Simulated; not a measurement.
Tetragonal perovskite PbTiO₃ was calculated with RPBE (PAW).

The input as run:

Input:
```yaml
crystal:
  lattice:
    - [3.8151105542, 0.0, 0.0]
    - [0.0, 3.8151105542, 0.0]
    - [0.0, 0.0, 4.9484263452]
  atoms:
    - { symbol: Ti, position: [0.5, 0.5, 0.5126569832] }
    - { symbol: Pb, position: [0.0, 0.0, -0.0613562788] }
    - { symbol: O, position: [0.5, 0.5, 0.1675128466] }
    - { symbol: O, position: [0.0, 0.5, 0.6275932245] }
    - { symbol: O, position: [0.5, 0.0, 0.6275932245] }
basis:
  ecutwfc: 520
  ecutrho_ratio: 4
  xc_grid: 2
kpoints:
  mp_grid: { grid: [10, 10, 8] }
hamiltonian:
  xc: rpbe
  dispersion: none
  pseudopotentials: { kind: paw }
scf:
  occupations: { method: fermi_dirac, width: 0.01 }
output:
  forces: true
  stress: true
  eigenvalues: true
relax:
  f_tol: 0.004
  escape_saddle: false
  max_steps: 80
  cell: { stress_tol: 0.02, fix: [volume] }
```

Output (set-up and result lines):

```
Relaxation: its limit of steps is 80 (relax.max_steps)
Crystal: 5 atoms, lattice volume = 72.025 Å³
Basis set: ecut = 520 eV, 1907 PW (Γ), exchange–correlation on 60×60×80 points (8 copies of the dense FFT grid, shifted against one another)
Bands: 27, of which v1, the nominal top of the filled ones, is band 22 counted from 1 (21 counted from 0)
Symmetry: 8 space group operations
Space group: P4mm (ITA 99), of the structure as read, at distance tolerance 4.2e-5 Å
k-points: 105 of 800 (time reversal used)
Functional: x = rpbe, c = pbe(β = 0.06672455060314922)
SCF iter   1: F=—  HF=-16137.386505 eV  |F-HF|=—  |Δ(HF+E_count)|=         —  Δρ=4.04e-3  dr2=1.16e-2
SCF iter   2: F=—  HF=-16137.385501 eV  |F-HF|=—  |Δ(HF+E_count)|=   1.00e-3  Δρ=2.41e-3  dr2=2.96e-3
  ...
SCF 1 converged in 8 iterations: F = -16137.385857 eV  dr2 = 1.71e-8
Crystal: 5 atoms, lattice volume = 72.025 Å³
Basis set: ecut = 520 eV, 1947 PW (Γ), exchange–correlation on 60×60×80 points (8 copies of the dense FFT grid, shifted against one another)
Initial density: handed on by an earlier stage of this run
  ...
Basis set: ecut = 520 eV, 1945 PW (Γ), exchange–correlation on 60×60×80 points (8 copies of the dense FFT grid, shifted against one another)
SCF 5 converged in 5 iterations: F = -16137.420906 eV  dr2 = 3.46e-7
Crystal: 5 atoms, lattice volume = 72.025 Å³
SCF 6 converged in 6 iterations: F = -16137.420924 eV  dr2 = 2.31e-9
Crystal: 5 atoms, lattice volume = 72.025 Å³
SCF 7 converged in 8 iterations: F = -16137.420882 eV  dr2 = 1.79e-12
Crystal: 5 atoms, lattice volume = 72.025 Å³
SCF 8 converged in 6 iterations: F = -16137.420884 eV  dr2 = 3.38e-10
Crystal: 5 atoms, lattice volume = 72.025 Å³
SCF iter   6: F=—  HF=-16137.420884 eV  |F-HF|=—  |Δ(HF+E_count)|=  1.82e-12  Δρ=1.47e-7  dr2=8.21e-12
SCF iter   7: F=-16137.420884 eV  HF=-16137.420884 eV  |F-HF|=1.82e-12  |Δ(HF+E_count)|=  3.64e-12  Δρ=9.25e-8  dr2=2.75e-12
SCF 9 converged in 7 iterations: F = -16137.420884 eV  dr2 = 2.75e-12
SCF converged after 7 iterations
Free energy (F): -16137.420884 eV
Internal energy: -16137.420884 eV  (E = F + TS)
E sigma→0 (E₀):  -16137.420884 eV
Fermi energy:    9.639278 eV
--- Forces (eV/Å), atoms counted from 1 ---
  atom   1  Ti     0.00000000     0.00000000     0.00011703
  atom   2  Pb     0.00000000     0.00000000     0.00004154
  atom   3  O      0.00000000     0.00000000    -0.00045759
  atom   4  O      0.00000000    -0.00000000     0.00015022
  atom   5  O     -0.00000000    -0.00000000     0.00015022
--- Stress (GPa, compression-positive) ---
        1.745001      -0.000000      -0.000000
       -0.000000       1.745001      -0.000000
       -0.000000      -0.000000       1.748033
  P = ⅓ Tr σ = 1.7460 GPa (17.460 kbar)
```

The cell is one volume of an energy–volume scan, off the minimum.

The PAW data were made under PBE.

Note: the volume, held fixed here, is over a tenth larger than the published one. The pressure is still positive (compression), so RPBE's own minimum lies at a larger volume yet: the level strongly overestimates the volume of this tetragonal phase.
